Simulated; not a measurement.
The reference is GaAgS2 in the chalcopyrite structure (space group I-42d, No. 122; a = 5.6513 Å, c = 10.4988 Å). Axes: x, y, z lie along a, b, c of the conventional cell.

The values are results of PBEsol, no spin-orbit coupling, not measurements.

Strains are applied to the cell and any free atomic positions relax; under biaxial strain the out-of-plane vector relaxes too.

One change was made to it. Results:

The pressure (mean of the normal stresses, compression positive) goes from zero to -3.2 kbar; the electron mass changes from 0.12 mₑ along c, 0.14 mₑ across (at Γ) to 0.12 mₑ out of plane, 0.14 mₑ in plane (at Γ); the valence-band top at Γ (three highest levels, from the VBM) goes from 0.00, -0.26, -0.26 eV to 0.00, -0.28, -0.28 eV; the volume per atom grows by 0.08 Å³, from 20.96 Å³ to 21.04 Å³.

Name the change that was made.
A. biaxial strain +3.42 %, plane normal [001], relaxed out of plane
B. biaxial strain +0.74 %, plane normal [001], relaxed out of plane
C. uniaxial strain ε_yy = +2.87 %
D. uniaxial strain ε_xx = −0.29 %

B, biaxial strain +0.74 %, plane normal [001], relaxed out of plane. For comparison, the valence-band top at Γ in the other runs: biaxial strain +3.42 %, plane normal [001], relaxed out of plane gives 0.00, -0.36, -0.36 eV; uniaxial strain ε_yy = +2.87 % gives 0.00, -0.22, -0.33 eV; uniaxial strain ε_xx = −0.29 % gives 0.00, -0.25, -0.26 eV.

The levels and masses belong to the bands next to the band gap. Effective masses come from finite differences of ±0.01 Å⁻¹. No phonon test of stability was made.
